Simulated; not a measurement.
# N on the 1x1 (100) surface of rock-salt MgO (cut with top plane Mg + O), one in a 2x2 cell, started at the site 'top O'

Host crystal: rock-salt MgO, with a band gap (PBE, scalar-relativistic without spin-orbit coupling).

These are r2SCAN, at the PBE geometry and the start's symmetry (plane waves to 500 eV, PAW) values and carry that method's errors.

Model: 33-atom slab, 6.4 Å thick at the start under the adsorbate (thin: gaps and levels are the slab's own), 3x3x1 mesh, Fermi-Dirac 0.01 eV, dipole correction, single point; on the structure that PBE left under its start's symmetry; spin-polarised, ending with 1.0 μB a cell; orders that need a larger cell were not tried, no spin-orbit, no U, no dispersion correction. The slab shows no gap over 0.04 eV on its mesh: levels at the Fermi energy are partly filled with the fourfold symmetry kept, and a state of lower symmetry may lie lower and open a gap. The program's check for a lower electronic state was not made. At the end it is bonded to O. In PBE it is, or lies within 0.03 eV of, the lowest of the starts that converged; the order may differ at this level.

| Property | Result |
|---|---|
| energy of the end state, in which the adsorbate paired with a surface O atom, against ½ N2(g) at the same level | 4.57 eV |
| work function of the top face | 4.38 eV |
| change of the step from the bottom to the top vacuum level, against the clean slab | 1.30 eV |
| height of the binding atom over the mean of the host atoms within 0.3 Å of the top one | 1.241 Å |
| cost | very roughly 9 core-minutes |

A negative adsorption energy means that the adsorbate is more stable on the surface than in its reference.
